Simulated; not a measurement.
Consider Al-vacancy pair (Al on one host B site, one B site vacant) in zinc-blende BN, charge state -3. The step: one B atom jumps into the vacancy from a nearby B site (Al-vacancy distance between ideal sites 2.56 Å throughout); the atom moves 2.54 Å along (0.50, 0.50, 0.00) of the unit cell; the moving atom starts with neighbours N at 1.43, N at 1.56, 2 N at 1.61 Å and ends with N at 1.43, N at 1.56, 2 N at 1.61 Å. DFT values are from the program (plane-wave PAW, 420 eV unless said) in a cell of 64 host sites, spin-restricted, static, with no finite-size correction. The charge state is imposed; whether it is stable for some Fermi level was not computed. Forms of the defect that were not tried may lie lower. For the PBE band: the saddle point's order was not checked, and it lies on a symmetry element of the cell, where a band can be held.

```csv
Level,Forward barrier (eV),Cost of the band or of the saddle's single point
"PBE, a 2×2×2 k-point mesh shifted by half a step, band relaxed",3.60,about 10 core-minutes (a rough figure)
"PBE, a 3×3×3 k-point mesh shifted by half a step, same geometries",3.60,very roughly 40 core-seconds
"r2SCAN at 500 eV, a 2×2×2 k-point mesh shifted by half a step, same geometries",[?],very roughly 28 core-seconds
```

Question: Fill in the missing entries.

Answer: 
- r2SCAN at 500 eV, a 2×2×2 k-point mesh shifted by half a step, same geometries, Forward barrier (eV): 3.76

The program is a code for electronic structure.
